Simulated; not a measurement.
The starting structures come from a database of crystals and need not be the phases stable at ambient conditions.

By PBEsol, the system below comes out a metal.

The ballistic (Sharvin) conductance counts the channels at the Fermi level: G/A = (e²/h) × channels of both spins per area.

Here is the system:

```xyz
12
Lattice="6.8612 0.0000 0.0000 3.0560 7.9903 0.0000 -1.9026 3.9952 2.5548" Properties=species:S:1:pos:R:3 pbc="T T T"
Ta     0.0000     0.0000     0.0000
Ta     6.2496     6.2437     0.0000
Ta     3.6676     1.7466     0.0000
Co     4.0073     5.9928     1.2774
Co    -0.9513     1.9976     1.2774
Co     4.9586     3.9952     0.0000
Co    -0.7265     6.2819     2.5548
Co     8.7411     5.7036     0.0000
Co     0.2789     4.1707     1.2048
Co     7.7357     7.8148     1.3501
Co     5.2375     8.1659     1.3501
Co     2.7771     3.8196     1.2048
```

Space group of this cell: R-3m. The cell is taken as given; by PBEsol its mean pressure is -2.8 GPa.

The current flows along the normal of the first two printed cell vectors, the (110) plane of the conventional cell. The calculation is non-magnetic (both spins alike), so any magnetism of the cobalt is left out, and has no spin-orbit coupling; the value is a mean over 0.1 eV about the Fermi level.

Q: Estimate the ballistic conductance per area that PBEsol returns for this system.

A: 0.69 × 10¹⁵ S/m² for both spins.
